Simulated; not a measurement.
Most stable of the computed structures of the (111) surface of germanium (Ge plane on top) against the chemical potentials. Δμ(H) counts from half the static energy of an H2 molecule; zero-point energies are left out throughout, and they can shift the border between bare and H-covered faces. Candidates: H on every top atom; (√3x√3)R30° T4 adatoms [spin start, no net moment]; c(2x8) T4 adatoms; c(2x4) T4 adatoms; 3x3 dimer-adatom-stacking-fault structure; 2x2 T4 adatoms. Reservoirs: Ge: germanium. These are constructed structures in small cells; real faces may alloy, dewet or reconstruct in larger ones, and not all known structures of the face are among them. Slabs of about 10 Å with all that they carry, Fermi-Dirac smearing of 0.025 eV. Bottom of the slabs: one H an atom. Relaxed from the named starts with such symmetry as they have, on meshes of like density; energies extrapolated to zero smearing; no spin-orbit coupling, no U. Spin-polarised runs, if any, are marked in brackets, and their order is one that fits the cell; the others ran without spin.

Calculation: PBE (plane waves to 420 eV, PAW).

| Δμ(H) (eV) | lowest structure |
|---|---|
| -2.0 | c(2x8) T4 adatoms |
| -1.5 | c(2x8) T4 adatoms |
| -1.0 | c(2x8) T4 adatoms |
| -0.5 | [?] |
| 0.0 | H on every top atom |

**Question.** Fill in the missing entry.

**Answer.** 
- -0.5, lowest structure: H on every top atom
